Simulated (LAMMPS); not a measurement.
Atomistic model of a symmetric tilt boundary about [001] in Cu (fcc), boundary plane (760) of one grain on (7-60) of the other.

Computed with classical force field (static), pair style eam/alloy, file Cu_mishin1.eam.alloy; code LAMMPS.

Starting crystal:

Space group Fm-3m (No. 225); a = 3.6149 Å, b = 3.6149 Å, c = 3.6149 Å, α = 90.00°, β = 90.00°, γ = 90.00°

| atom | site | symmetry | x | y | z |
|---|---|---|---|---|---|
| Cu | 4a | m-3m | 0.0000 | 0.0000 | 0.0000 |

Problem. Give the disorientation (full cubic symmetry), the boundary energy (lowest found) as this potential yields it.

Solution. disorientation (full cubic symmetry): 8.797 °; boundary energy (lowest found): 0.454 J/m².
